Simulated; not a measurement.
Symmetric slabs, relaxed from ideal cuts in 1x1 cells, of oxides: ionisation potential (eV) by functional, in the program (plane waves, PAW). All structures are PBE's; the other columns are single points with references at the same level. No spin-orbit coupling, Hubbard U or dispersion. HSE06 ran on coarser k-meshes, so part of its shift is the mesh's. A star marks a polymorph or high-symmetry phase that is not the 0 K ground state. The rows are a random draw from the class, without slabs that broke up, higher cuts of a face and adsorbates that left their site.

```csv
system,PBE (eV),HSE06 (eV)
"alpha quartz (10-10) (cut with O on top), ideal cut with outer spacing 0.69 Å",9.76,11.15
"monoclinic ZrO2 (001) (cut with O on top), ideal cut with outer spacing 0.66 Å",7.04,8.11
"alpha cristobalite* (100) (cut with O on top), ideal cut with outer spacing 0.57 Å",9.07,10.44
"ceria (111) (cut with O on top), ideal cut with outer spacing 0.79 Å",6.38,?
"rutile TiO2 (110) (cut with O on top), ideal cut with outer spacing 1.28 Å",6.25,7.37
"corundum (11-20) (cut with 3 O on top), ideal cut with outer spacing 0.20 Å",8.38,9.52
"rutile SnO2 (100) (cut with O on top), ideal cut with outer spacing 0.93 Å",7.90,9.34
"cubic HfO2* (110) (cut with Hf + 2 O on top), ideal cut with outer spacing 1.80 Å",5.52,6.44
```

Problem. Fit a straight line y = a·x + b by least squares to the 7 complete rows (x: PBE (eV); y: HSE06 (eV)).

Solution. the means are x̄ = 7.7029 and ȳ = 8.9100; Σ(x − x̄)² = 13.913 and Σ(x − x̄)(y − ȳ) = 15.357, so a = 1.104 and b = ȳ − a·x̄ = 0.408. The largest residual is 0.212.

Problem. What does the line predict for the withheld row, ceria (111) (cut with O on top), ideal cut with outer spacing 0.79 Å, and what did the calculation give?

Solution. the line gives 7.45; the calculation gave 7.36, a miss of -0.09, of the size of the fitted rows' scatter and rounding.

The program is an electronic-structure code.
